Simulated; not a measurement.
Structure of molten Sn$_{12}$As$_{12}$Te$_{36}$ (periodic cell): The frame is taken from the liquid, at a set temperature of 1300 K (mean kinetic temperature of the stretch 1326 K), run with the CHGNet potential and a short-range wall. The volume is set by the preparation, not predicted. It is a model cell: composition and starting density were chosen by hand, and all elements were melted together. Levels lie close to the Fermi energy in this frame, and no moments were tried. The stretch lasted under a few ps.

```xyz
60
Lattice="12.4161 0.0000 0.0000 0.0000 12.4161 0.0000 0.0000 0.0000 12.4161" Properties=species:S:1:pos:R:3 pbc="T T T"
Sn     5.0622     8.7130     3.6116
Sn     1.1759     7.5109    10.9676
Sn     8.6635     5.2839     8.0207
Sn     9.9869     5.1154     1.4582
Sn     8.3851    10.1211     4.5623
Sn     2.3933     4.2361     5.2578
Sn    11.2184     3.4176     7.9663
Sn     5.2594     1.8887     9.9503
Sn    10.4336    10.2610     0.0126
Sn     7.0025     9.7079     9.0610
Sn     2.7338    10.1825     7.0803
Sn    11.9758     1.4280     2.6905
As     3.1211     1.7244    12.0746
As     7.1054     9.3304     1.4669
As     3.4513    11.5016     1.4754
As     1.7674    11.6882    10.9956
As     3.1588     9.8971    11.7293
As     8.8485     0.2859     5.3348
As     5.0154     8.4315     0.2971
As     1.0227     4.8928     3.0045
As     9.2511     2.5112     0.2918
As     6.7122    11.8937     6.4917
As     1.0858    11.0935     1.4703
As     1.2031     5.3643     7.1877
Te     4.4042     6.3482     2.8351
Te     9.8781    12.0199     2.2808
Te     4.6443    11.6335     9.3063
Te     7.1684     4.3709    10.3159
Te     4.5609     2.8821     3.5203
Te    12.1133     0.6365     7.1649
Te     7.5319     7.3904     3.1307
Te     9.2782     9.0279     7.0972
Te     8.1559     2.2133     8.2731
Te     2.9307    11.4233     4.6813
Te    10.4993     2.9381     4.6059
Te     3.9855     2.0344     7.1306
Te     2.0073     2.8135     1.5871
Te     3.3329     6.5818     8.6108
Te    12.2200     9.0424     6.5688
Te    11.4113     6.6295     8.0636
Te     2.3958     4.8005    11.9570
Te     7.5777     4.0617     4.8886
Te     1.2869     1.3966     5.1265
Te     9.6417    11.0991     9.4654
Te    11.4243     5.5818    11.2986
Te     2.4111     7.2880     5.8456
Te    11.5762     8.0393     1.8939
Te     6.7658     0.8230     4.2093
Te    12.3933    10.8734     4.6268
Te     1.7862     8.3761     2.5381
Te    11.2948     1.0380    12.0941
Te     5.6214     0.2075     0.2367
Te     0.4129    10.1281     9.4314
Te     5.3632     8.7404     6.8997
Te     8.7886     8.1700    11.3895
Te    11.0370     6.0899     4.2058
Te     5.9236     4.8212     7.1105
Te     6.9437     3.7537     1.6674
Te     6.3163     7.2210    11.0043
Te     0.8185     3.0317    10.1767
```

Calculation: PBE-D3(BJ), scalar-relativistic without spin-orbit coupling, PAW (unnamed code default set, large-core Te) (plane waves to 420 eV). Sampling: one k-point at (1/4, 1/4, 1/4); Fermi-Dirac width 0.1 eV; no spin polarisation. One k-point is coarse where levels lie close to the Fermi energy, as here: forces can move by some tenths of an eV/Å on a denser mesh.

Task: What static pressure (without the ions' kinetic part) does the frame have on this sampling and cutoff?

Result: 1.41 GPa

Task: Predict the force on each atom.

Result: 
```
atom     Fx     Fy     Fz
----  -----  -----  -----
Sn1    0.27   3.11   1.12
Sn2    0.39   0.27   0.11
Sn3   -0.28   0.08  -0.31
Sn4   -0.32  -0.39  -0.19
Sn5   -0.13  -0.13  -0.35
Sn6    1.22  -1.08  -1.37
Sn7   -0.09  -0.65  -0.33
Sn8    0.01   0.58  -0.08
Sn9    0.84   0.70  -0.06
Sn10   0.06   0.32   0.50
Sn11   0.42  -0.29   1.76
Sn12   0.46  -0.03  -0.56
As13   1.49  -1.55  -1.66
As14  -0.53   0.62  -0.35
As15   0.61  -0.78  -0.28
As16  -0.55   1.14   0.65
As17   0.24  -0.04   0.64
As18   2.30   0.20   1.73
As19  -0.24   0.42   1.68
As20  -0.69   1.34   0.39
As21  -0.41   0.57  -0.10
As22  -0.17   0.00  -0.16
As23  -0.94   0.00  -0.24
As24  -1.11   0.00   2.03
Te25  -0.93  -2.41  -1.06
Te26  -1.01  -0.62  -0.06
Te27  -0.47  -0.89  -0.45
Te28   0.43  -0.49   0.59
Te29  -0.13   0.09   0.16
Te30  -0.63  -0.09   1.36
Te31   1.08  -0.89   0.31
Te32  -0.28  -0.04   0.42
Te33   0.34  -0.41   0.21
Te34   1.06   0.21  -1.62
Te35  -0.41   0.62   0.75
Te36   0.16   0.38   0.20
Te37  -0.18   0.17   1.65
Te38  -0.29  -0.02   0.37
Te39  -0.15  -0.88  -0.44
Te40   0.26  -0.03   0.41
Te41   0.60   0.52  -0.53
Te42  -0.38   0.26  -0.29
Te43   0.67   1.09   0.04
Te44   0.37   0.67  -0.04
Te45  -0.77  -0.36   0.06
Te46   0.14   0.63  -0.75
Te47  -0.47   0.07  -0.02
Te48  -1.85   0.18  -1.23
Te49  -0.37   0.16  -1.42
Te50   0.24   0.07  -0.01
Te51   0.41  -0.08  -0.69
Te52   0.03   0.82   0.01
Te53  -0.22  -0.05   0.18
Te54   0.12  -0.18  -0.78
Te55   1.04  -0.54   0.15
Te56   0.42  -0.50  -0.15
Te57  -0.82   0.03  -0.68
Te58   0.10  -0.32   0.38
Te59  -1.04  -1.37  -1.66
Te60   0.05  -0.21   0.05
```
(forces in eV/Å)
